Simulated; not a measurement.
## MoTe2, response to strain

The reference is MoTe2 in the 2H-MoS2 type structure (space group P6_3/mmc, No. 194; layered, stacked along the Cartesian z axis).

```
MoTe2
1.0
    3.49661     0.00000     0.00000
   -1.74831     3.02815     0.00000
    0.00000     0.00000    13.69583
Mo Te
2 4
Cartesian
  0.00000   2.01877  10.27187
  1.74831   1.00938   3.42396
  0.00000   2.01877   1.60685
  1.74831   1.00938   8.45477
  1.74831   1.00938  12.08898
  0.00000   2.01877   5.24106
```

Cartesian axes are those of the cell as printed.

Strains are applied to the cell and any free atomic positions relax; under biaxial strain the out-of-plane vector relaxes too.

The values are results of DFT with PBE-D3(BJ), PAW potentials and a 420 eV plane-wave cutoff, spin-orbit coupling left out, not measurements.

Candidates:
(a) biaxial strain +2.00 %, plane normal [001], relaxed out of plane
(b) isotropic strain −1.27 %
(c) uniaxial strain ε_xx = +3.34 %
(d) strain tensor (xx, yy, zz, yz, xz, xy) = (−0.84, +0.00, +2.31, +0.47, +0.26, −0.36) %

For the base:

The band gap is 0.60 eV.

### Question
Order them by band gap, lowest first.

### Answer
(b) isotropic strain −1.27 % (0.48 eV), (a) biaxial strain +2.00 %, plane normal [001], relaxed out of plane (0.52 eV), (c) uniaxial strain ε_xx = +3.34 % (0.59 eV), (d) strain tensor (xx, yy, zz, yz, xz, xy) = (−0.84, +0.00, +2.31, +0.47, +0.26, −0.36) % (0.75 eV)

Spin-orbit coupling, missing from the scalar runs, can matter with Te. Whether these cells are dynamically stable was not tested. The D3 term's C6 switches between coordination references near this geometry, which can add small steps to energies.
